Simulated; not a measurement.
```
CELL_PARAMETERS angstrom
      0.00000     2.60158     2.60158
      2.60158     0.00000     2.60158
      2.60158     2.60158     0.00000
ATOMIC_POSITIONS crystal
  Mg 0.00000 0.00000 0.00000
  S  0.50000 0.50000 0.50000
```

Levels: band masses from r2SCAN with spin-orbit coupling, rigid bands; dielectric response from the program with PBEsol.

Estimate the Fröhlich constants, and say for each carrier whether a simple formula for the polar-limited mobility can be used at 300 K.

electrons: mass 0.37 mₑ, α = 1.14, intermediate coupling to a stiff mode, where neither simple mobility formula holds; holes: mass 1.22 mₑ, α = 2.1, intermediate coupling to a stiff mode, where neither simple mobility formula holds (ε∞ 5.5, static ε 14.8, LO 49 meV).

Model: isotropic Fröhlich coupling of one parabolic band to one effective longitudinal optical (LO) phonon, from the dielectric constants and phonon modes at the zone centre, chosen so that α equals the sum over the polar modes. Acoustic, nonpolar, intervalley and impurity scattering are left out, and they lower the mobility further; with several valleys or bands the averaged mass is a rough stand-in. Semilocal functionals tend to overestimate ε∞, which makes α low and the mobility high.
